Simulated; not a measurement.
Cells marked so need not be the phases stable at ambient conditions, and some may be hypothetical.

 Where the default PAW files enter, the runs use the earlier of the program's two default sets.

The gap is the functional's own, uncorrected, and κ follows it; spin-orbit coupling is left out. Mid-gap values are interpolated between the computed energies.

A. ScF₃ (R32, not sure to be the ambient phase, 4 atoms a cell, 16.8 Å³ an atom, -3 GPa at this level), along the normal of (001)
B. Ba(CdP)2 (P-3m1, not sure to be the ambient phase, 5 atoms a cell, 26.0 Å³ an atom), along the normal of (001)
C. LiNbO2 (P6_3/mmc, not sure to be the ambient phase, 8 atoms a cell, 9.7 Å³ an atom, -5 GPa at this level), along the normal of (001)

Question: Order them by mid-gap decay constant of the slowest evanescent state (highest first) at the level r2SCAN.

Answer: A (0.65 1/Å), C (0.44 1/Å), B (0.10 1/Å)
